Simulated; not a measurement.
Electronic density of states of amorphous indium oxide (In24O35), density 6.02 g/cm³, on a 2×2×2 Γ-centred mesh with a Gaussian width of 0.1 eV; energies count from the Fermi level. Cell and mesh are small, so fine structure isn't converged. Above the valence band, the empty stretch from -1.60 to -0.80 eV and the peak near -0.50 eV are no gap and no defect level: they come from the coarse mesh, which catches a steep conduction band, lowest at Γ, at only a few k-points. A dense mesh would spread these states into a continuous tail. Calculation: PBE, scalar-relativistic without spin-orbit coupling (plane waves to 420 eV, PAW). Sampling: a 2×2×2 Γ-centred mesh; Fermi-Dirac width 0.02 eV; no spin polarisation. The usual formal charges leave 2 electrons over, so the level spacing at the Fermi energy parts defect or band states and needn't be the band gap. The spare electrons fill the bottom of the conduction band, and the levels at the Fermi energy are partly filled.

It comes from a melt-quench run on a machine-learned potential (CHGNet), relaxed afterwards by DFT. O atoms were pushed apart under 1.9 Å during the dynamics, to hinder bonds among them. The hot cell started wider than the set density and was brought back towards it in steps. It is the lowest in DFT energy of 2 quenches. It is a model cell: composition and starting density were chosen by hand, and all elements were melted together. No dispersion term was used. Its final density is the set value, 6.02 g/cm³. The simulated quench (nominally 53 K/ps over its main leg) is rapid and tends to freeze in more defects than a deposited or slowly cooled glass has. One small periodic cell is one sample of the glass; other quenches scatter about these values. The volume was held where the preparation left it and the shape relaxed, at a PBE pressure of -3.1 GPa (tension). Stress components on the final sampling reach 3.1 GPa.

(E - EF (eV), states/(eV atom)): (-12.00, 0.00); (-11.90, 0.00); (-11.80, 0.00); (-11.70, 0.00); (-11.60, 0.00); (-11.50, 0.00); (-11.40, 0.00); (-11.30, 0.00); (-11.20, 0.00); (-11.10, 0.00); (-11.00, 0.00); (-10.90, 0.00); (-10.80, 0.00); (-10.70, 0.00); (-10.60, 0.00); (-10.50, 0.00); (-10.40, 0.00); (-10.30, 0.00); (-10.20, 0.00); (-10.10, 0.00); (-10.00, 0.00); (-9.90, 0.00); (-9.80, 0.00); (-9.70, 0.00); (-9.60, 0.00); (-9.50, 0.00); (-9.40, 0.00); (-9.30, 0.00); (-9.20, 0.00); (-9.10, 0.00); (-9.00, 0.00); (-8.90, 0.00); (-8.80, 0.00); (-8.70, 0.00); (-8.60, 0.00); (-8.50, 0.00); (-8.40, 0.00); (-8.30, 0.00); (-8.20, 0.00); (-8.10, 0.00); (-8.00, 0.00); (-7.90, 0.00); (-7.80, 0.00); (-7.70, 0.00); (-7.60, 0.00); (-7.50, 0.05); (-7.40, 0.16); (-7.30, 0.28); (-7.20, 0.45); (-7.10, 0.49); (-7.00, 0.49); (-6.90, 0.53); (-6.80, 0.52); (-6.70, 0.47); (-6.60, 0.51); (-6.50, 0.49); (-6.40, 0.49); (-6.30, 0.45); (-6.20, 0.43); (-6.10, 0.43); (-6.00, 0.33); (-5.90, 0.26); (-5.80, 0.22); (-5.70, 0.23); (-5.60, 0.33); (-5.50, 0.38); (-5.40, 0.47); (-5.30, 0.55); (-5.20, 0.55); (-5.10, 0.61); (-5.00, 0.66); (-4.90, 0.65); (-4.80, 0.67); (-4.70, 0.72); (-4.60, 0.69); (-4.50, 0.62); (-4.40, 0.68); (-4.30, 0.75); (-4.20, 0.76); (-4.10, 0.79); (-4.00, 0.84); (-3.90, 0.88); (-3.80, 0.85); (-3.70, 0.83); (-3.60, 0.81); (-3.50, 0.80); (-3.40, 0.80); (-3.30, 0.86); (-3.20, 0.89); (-3.10, 0.92); (-3.00, 1.00); (-2.90, 1.03); (-2.80, 1.06); (-2.70, 1.13); (-2.60, 1.22); (-2.50, 1.24); (-2.40, 1.17); (-2.30, 0.96); (-2.20, 0.62); (-2.10, 0.36); (-2.00, 0.14); (-1.90, 0.03); (-1.80, 0.02); (-1.70, 0.01); (-1.60, 0.00); (-1.50, 0.00); (-1.40, 0.00); (-1.30, 0.00); (-1.20, 0.00); (-1.10, 0.00); (-1.00, 0.00); (-0.90, 0.00); (-0.80, 0.00); (-0.70, 0.02); (-0.60, 0.06); (-0.50, 0.08); (-0.40, 0.06); (-0.30, 0.03); (-0.20, 0.01); (-0.10, 0.02); (0.00, 0.05); (0.10, 0.09); (0.20, 0.09); (0.30, 0.08); (0.40, 0.09); (0.50, 0.09); (0.60, 0.07); (0.70, 0.06); (0.80, 0.06); (0.90, 0.06); (1.00, 0.06); (1.10, 0.09); (1.20, 0.15); (1.30, 0.15); (1.40, 0.15); (1.50, 0.20); (1.60, 0.24); (1.70, 0.25); (1.80, 0.28); (1.90, 0.29); (2.00, 0.20); (2.10, 0.20); (2.20, 0.26); (2.30, 0.29); (2.40, 0.31); (2.50, 0.34); (2.60, 0.31); (2.70, 0.38); (2.80, 0.45); (2.90, 0.40); (3.00, 0.33); (3.10, 0.31); (3.20, 0.36); (3.30, 0.38); (3.40, 0.34); (3.50, 0.29); (3.60, 0.27); (3.70, 0.21); (3.80, 0.15); (3.90, 0.14); (4.00, 0.18); (4.10, 0.24); (4.20, 0.26); (4.30, 0.32); (4.40, 0.35); (4.50, 0.39); (4.60, 0.36); (4.70, 0.32); (4.80, 0.32); (4.90, 0.34); (5.00, 0.37); (5.10, 0.35); (5.20, 0.31); (5.30, 0.29); (5.40, 0.26); (5.50, 0.30)
